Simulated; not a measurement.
Bi: Bi → B

The parent structure is Bi in the A7 type structure (space group R-3m, No. 166; a = 4.473 Å, c = 11.280 Å (hexagonal axes)).

Now apply this change: B takes the place of Bi on all its sites; the structure is relaxed again.

The values are results of plane-wave PAW DFT at the PBEsol-D3(BJ) level (unnamed code 420 eV), no spin-orbit coupling, not measurements. Settings: 25×25×25 k-points, 0.05 eV Fermi–Dirac smearing, for the changed cell.

The volume per atom drops by 26.06 Å³ (32.57 Å³ → 6.51 Å³) and the density decreases by 7.90 g/cm³ (10.66 g/cm³ → 2.76 g/cm³). The space group is still R-3m (No. 166) and the band gap remains zero.

Cost of the whole job for the changed cell (relaxation, final SCF and bands): very roughly 2.3 core-minutes.

With Bi present, leaving out spin-orbit coupling can change the band edges. Whether these cells are dynamically stable was not tested. B left the A7 type on relaxing, though the space group is the same: the primitive cell now holds one atom instead of two, with six equal neighbours at 1.87 Å, close to simple cubic. This is a hypothetical form of boron, whose known phases at ambient pressure are built from icosahedra. The D3 term's C6 switches between coordination references near this geometry, which can add small steps to energies.
